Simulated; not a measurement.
A set of related cells and their band gap.

Cell A: BaTiO3 (cubic perovskite, Pm-3m), 5 atoms in the cell; spin state with r2SCAN: run without spin, k-point mesh 8×8×8 on the run's own vectors.
```yaml
crystal:
  lattice:
    - [3.99404, 0.00000, 0.00000]
    - [0.00000, 3.99404, 0.00000]
    - [0.00000, 0.00000, 3.99404]
  atoms:
    - { symbol: Ba, position: [0.50000, 0.50000, 0.50000] }
    - { symbol: Ti, position: [0.00000, 0.00000, 0.00000] }
    - { symbol: O, position: [0.50000, 0.00000, 0.00000] }
    - { symbol: O, position: [0.00000, 0.50000, 0.00000] }
    - { symbol: O, position: [0.00000, 0.00000, 0.50000] }
```

Cell B: BaTiO3 (P6₃/mmc), 30 atoms in the cell; this is a cell whose start was taken from, or built on, an entry of a structure database, and that this text hasn't matched to a measured one; spin state with r2SCAN: run without spin, k-point mesh 7×7×3 on the run's own vectors.
```
BaTiO3
1.0
    5.72709     0.00000     0.00000
   -2.86354     4.95980     0.00000
    0.00000     0.00000    13.95628
Ba Ti O
6 6 18
Direct
  0.66667   0.33333   0.90294
  0.33333   0.66667   0.09706
  0.33333   0.66667   0.40294
  0.66667   0.33333   0.59706
  0.00000   0.00000   0.25000
  0.00000   0.00000   0.75000
  0.66667   0.33333   0.15367
  0.33333   0.66667   0.84633
  0.33333   0.66667   0.65367
  0.66667   0.33333   0.34633
  0.00000   0.00000   0.00000
  0.00000   0.00000   0.50000
  0.16523   0.33046   0.91943
  0.83477   0.66954   0.08057
  0.83477   0.16523   0.41943
  0.16523   0.83477   0.58057
  0.66954   0.83477   0.91943
  0.33046   0.16523   0.08057
  0.83477   0.66954   0.41943
  0.16523   0.33046   0.58057
  0.16523   0.83477   0.91943
  0.83477   0.16523   0.08057
  0.33046   0.16523   0.41943
  0.66954   0.83477   0.58057
  0.03586   0.51793   0.75000
  0.96414   0.48207   0.25000
  0.51793   0.03586   0.25000
  0.48207   0.96414   0.75000
  0.48207   0.51793   0.75000
  0.51793   0.48207   0.25000
```

Computed with an electronic-structure code (plane waves, PAW), the program's default PAW set, cutoff 500 eV. The structures are at rest with r2SCAN. Neutral cells; Fermi-Dirac smearing of at most 0.05 eV in the solids, energies taken to zero width. Larger cells are relaxed on a coarser mesh till forces fall under 0.03 eV/Å, which some starts already meet. The structures are the rest points that the relaxations reached, not proven lowest. Spin-orbit coupling is left out. A dispersion term ran beside these levels; it doesn't touch the electrons. Gaps are highest filled to lowest empty Kohn-Sham level on the run's k-point mesh, states of defects and surfaces included; edges off the mesh make the true gap smaller, and under 0.08 eV counts as none; a gap is called direct where the least direct separation is within 0.02 eV of it.

**Question.** What does r2SCAN give for the band gap of each cell (eV)?

**Answer.** 
```csv
cell,r2SCAN
A,2.17 (indirect)
B,2.24
```

With r2SCAN the value of B exceeds that of A by 0.07 eV.

The program is an electronic-structure code.
